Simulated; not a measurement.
Take a 12-atom supercell of SnO2 in the rutile structure (space group P4_2/mnm, No. 136; a = 4.7585 Å, c = 3.2001 Å) at its relaxed geometry as the base.

Computed with r2SCAN (plane waves to 500 eV, PAW, no spin-orbit coupling), earlier PAW set.

Base values:

* **Pressure**: 0.0 GPa

Now apply this change: a neutral O on a Sn site (antisite), atoms relaxed at fixed cell, starting from a slightly rattled geometry.

Task: Predict the new pressure, largest displacement of a host atom from its site in the perfect cell and shift of the substituted atom off its lattice site.

Result: The pressure goes from zero to 8.6 GPa; the largest displacement of a host atom from its site in the perfect cell is 0.50 Å; the shift of the substituted atom off its lattice site is 0.66 Å.

Other magnetic orders, which the real material may have, were not ruled out. The cell is small, so the values are those of an ordered compound at a high defect concentration; dilute-limit values will differ. The defect cell is spin-polarised and ends with local moments that cancel: the total moment is 0.0 μB, the absolute moment 3.6 μB per cell.

The program is an electronic-structure code.
